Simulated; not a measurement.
Where the default PAW files enter, the runs use the earlier of the program's two default sets.

Input:

```yaml
crystal:
  lattice:
    - [5.13396, 0.00000, 0.00000]
    - [2.56698, 4.44614, 0.00000]
    - [2.56698, 1.48205, 4.60543]
  atoms:
    - { symbol: Li, position: [0.71678, 0.71678, 0.84966] }
    - { symbol: Li, position: [0.21678, 0.21678, 0.34966] }
    - { symbol: Ta, position: [0.00054, 0.00054, 0.99837] }
    - { symbol: Ta, position: [0.50054, 0.50054, 0.49837] }
    - { symbol: O, position: [0.13327, 0.38569, 0.70551] }
    - { symbol: O, position: [0.38569, 0.77553, 0.70551] }
    - { symbol: O, position: [0.77553, 0.13327, 0.70551] }
    - { symbol: O, position: [0.27553, 0.88569, 0.20551] }
    - { symbol: O, position: [0.63327, 0.27553, 0.20551] }
    - { symbol: O, position: [0.88569, 0.63327, 0.20551] }
```

Space group of this cell: R3c. The cell is taken as given; by PBEsol its mean pressure is -1.4 GPa.

The numbers are results of PBEsol (plane waves, PAW), not measurements.

The current runs along the normal of the first two printed vectors; no spin-orbit coupling. Scaled by the factor s: both lengths across the current (ions clamped). Meshes 8×8×8 and 12×12 across the current in all rows.

| s | mean pressure (GPa) | band gap (eV) |
|---|---|---|
| 0.98 | 8.9 | ? |
| 1.00 | -1.4 | 3.84 |
| 1.02 | -9.9 | 3.69 |

Take the slope of the band gap against ln s from the two given rows, extrapolate to s = 0.98, and say what the run there gives.

Slope = (3.69 − 3.84) / ln 1.02 = -7.57 eV. The line gives 3.84 + (-7.57) × ln 0.98 = 3.99 eV. The run gives 3.97 eV, which agrees with the line within the rounding of the printed gaps.
